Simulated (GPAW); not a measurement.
**σyy against uniaxial strain in rock-salt MgSe (space group 225): C12 (GPAW, PBEsol)**

```yaml
crystal:
  lattice:
    - [0.00000, 2.72556, 2.72556]
    - [2.68468, 0.00000, 2.72556]
    - [2.68468, 2.72556, 0.00000]
  atoms:
    - { symbol: Mg, position: [0.00000, 0.00000, 0.00000] }
    - { symbol: Se, position: [0.50000, 0.50000, 0.50000] }
```

Level of theory: PBEsol, GPAW PAW datasets PBEsol (made by gpaw-setup) (plane waves; GPAW). Settings: mode = pw; ecut = 780 eV; xc = PBEsol; kpts = 12 12 12; mesh shift (steps) = 0 0 0; occupations.name = fermi-dirac; occupations.width = 0.01 eV; nbands = -8; convergence.density = 1e-06 e/electron; convergence.energy = 1e-06 eV/electron; convergence.bands = -6; symmetry.symmorphic = false; symmetry.tolerance = 0.0005; maxiter = 150. The cell above is the first row's. The rows stretch one cube axis (x) by the strain ε and hold the other two. Stress is positive in tension. In all rows fractional positions and the k mesh are held.

```csv
ε (%),σyy (GPa)
-1.5,?
-1.0,-0.341
-0.5,-0.166
0.0,0.006
0.5,0.174
1.0,0.338
1.5,0.498
2.0,0.655
```

Fit σyy of the 7 rows that show it with a parabola. Least squares gives σyy = 0.0059 + 0.33952·ε - 0.00752·ε². Residuals (row less fit): 0.0001, -0.0003, 0.0001, 0.0002, 0.0001, -0.0003, 0.0001; standard error 0.0002 (degrees of freedom: 4). The slope at ε = 0, 0.33952 GPa per cent, gives C12 ≈ 100 × 0.33952 = 34 GPa, for the static lattice.

Question: What does the fit predict for σyy at ε = -1.5, and how far is the calculated value from it?

Answer: σyy = 0.0059 + 0.33952 × (-1.5) - 0.00752 × (-1.5)² = -0.5203 GPa. The calculation gives -0.521 GPa, 0.0007 GPa below the prediction (0.1 % of the range of σyy in the table). The row lies outside the fitted rows, so this is an extrapolation.

Carrying the step between the two nearest rows on in a straight line would have given -0.516, off by 0.005; series whose last step already gives the withheld value aren't shown. The reference cell has the volume at which an earlier scan in this program and functional put its minimum by a fit. This is one of several polymorphs. The runs keep the symmetry of the cell, so they don't test it for distortions. The unstrained cell stands at a pressure of -0.01 GPa, and the constants belong to that pressure. By symmetry this strain leaves no force on the atoms; the largest in the rows is 0.000 eV/Å. Cutoffs and mesh are single choices, not tested for convergence of this quantity. Series with a scatter that would blur these digits, or in which a gap closes, are not shown. Strain series were run only where this level's volume lies within 10 % of a first guess from the measured size.
